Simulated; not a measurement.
Functionals compared on OH on the 1x1 (100) surface of monoclinic ZrO2 (cut with top plane 2 O), one in a 1x1 cell, started at the site 'bridge O-O (span 5.4 Å)', in the program (plane waves, PAW). The structure was relaxed with PBE; the other rows are single points on it, each with its references at the same level. Cutoff 420 eV (500 eV for r2SCAN). The points keep PBE's geometry, so the relaxation of a polaron and the settling of charge on one site are left out.

Host crystal: monoclinic ZrO2, with a band gap (PBE, scalar-relativistic without spin-orbit coupling).

Model: 26-atom slab, 9.4 Å thick at the start under the adsorbate (thin: gaps and levels are the slab's own), 4x4x1 mesh, Fermi-Dirac 0.01 eV, dipole correction, 12 atoms held, the rest relaxed; no symmetry held; spin-polarised, ending with about 1.0 μB a cell, a value that depends on the mesh; orders that need a larger cell were not tried, no spin-orbit, no U, no dispersion correction. The slab shows no gap over 0.04 eV on its mesh. At the end it is bonded to 2 Zr. In PBE it is, or lies within 0.03 eV of, the lowest of the starts that converged. These notes are the PBE run's. r2SCAN: The program's check for a lower electronic state was not made. Adsorption energies are against H2O(g) − ½ H2(g). A negative adsorption energy means that the adsorbate is more stable on the surface than in its reference.

| functional | adsorption energy (eV) | work function of the top face (eV) | rough cost of the single point |
|---|---|---|---|
| PBE | 1.58 | 6.65 | – |
| RPBE | 1.66 | 6.53 | about 10 core-minutes (a rough figure) |
| r2SCAN | (withheld) | (withheld) | around 19 core-minutes (rough) |

### Question
What belongs in the gaps?

### Answer

- r2SCAN, adsorption energy (eV): 1.44
- r2SCAN, work function of the top face (eV): 6.75

The program is an electronic-structure code.
